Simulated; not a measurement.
The parent structure is CsLiBr₂ (space group P4/nmm, No. 129; a = 5.1874 Å, c = 9.9430 Å; a cell from a computed database, its experimental status unchecked). Axes: x, y, z lie along a, b, c of the conventional cell.

All numbers come from r2SCAN (PAW, no spin-orbit coupling), earlier PAW set.

The change: uniaxial stress, 0.5 GPa compression along x; all other stress components relax to zero.

**Question.** What does the calculation give for the strain response after the change?

**Answer.** The strain response (xx, yy, zz) amounts to (−8.90, +7.55, +2.05) %.

**Question.** Estimate the valence-band levels at Γ under the load, and say how the place of the valence-band maximum (VBM) changes.

**Answer.** Under the load, the three highest valence levels at Γ lie at 0.00, -0.34, -0.41 eV from the VBM, which is now at Γ. In the unstrained crystal the VBM is at A, and the highest level at Γ lies 0.28 eV below it.

**Question.** How does this affect the energy relative to the base?

**Answer.** The energy grows by 5.2 meV/atom.

The levels and masses belong to the bands next to the band gap. Stability under load was not tested beyond the relaxation.
